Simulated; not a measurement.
Seebeck coefficient (μV/K, mean over directions) of p-type CsCl (Pm-3m) against carrier density, PBEsol, rigid bands. Computed gap 5.23 eV; densities at which minority carriers matter at this gap, or further valleys turn the trend, are left out. Conductivity mass 3.1 mₑ (harmonic mean over directions), N_v = 3.7e20 cm⁻³ at 300 K.

| hole density | 300 K | 500 K |
|---|---|---|
| 1e16 cm⁻³ | 1135 | [?] |
| 1e17 cm⁻³ | 936 | 1040 |
| 1e18 cm⁻³ | [?] | 842 |
| 3e18 cm⁻³ | 643 | 747 |
| 1e19 cm⁻³ | [?] | 644 |
| 3e19 cm⁻³ | 446 | 549 |
| 1e20 cm⁻³ | 345 | 447 |
| 3e20 cm⁻³ | 259 | 355 |
| 1e21 cm⁻³ | 180 | 261 |

Task: Fill in the missing entries.

Result: 
- 1e16 cm⁻³, 500 K: 1239
- 1e18 cm⁻³, 300 K: 738
- 1e19 cm⁻³, 300 K: 540

Rigid bands with a gap fixed in temperature, one relaxation time for all states, no polarons or phonon drag, and whether or not such doping can be reached. Spin-orbit coupling is left out; where it splits the top of the valence band, N_v and the p-type Seebeck coefficient come out somewhat high without it.
